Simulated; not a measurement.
Fluorite HgF2, treated with HSE06+SOC (plane waves, PAW).

Numerical settings: plane-wave cutoff 460 eV, 6×6×6 k mesh, Fermi–Dirac smearing 0.01 eV, PAW data made under PBE.

Cell (measured lattice):

```
CELL_PARAMETERS angstrom
      0.00000     2.77000     2.77000
      2.77000     0.00000     2.77000
      2.77000     2.77000     0.00000
ATOMIC_POSITIONS crystal
  Hg 0.00000 0.00000 0.00000
  F  0.25000 0.25000 0.25000
  F  0.75000 0.75000 0.75000
```

Q: What does this level give for the band gap?

A: 
* **band gap**: 2.47 eV (on the SCF k mesh) (direct)

Note: cell and atoms aren't relaxed at this level (pressure 1.2 GPa).

Static lattice: no zero-point or thermal effects.
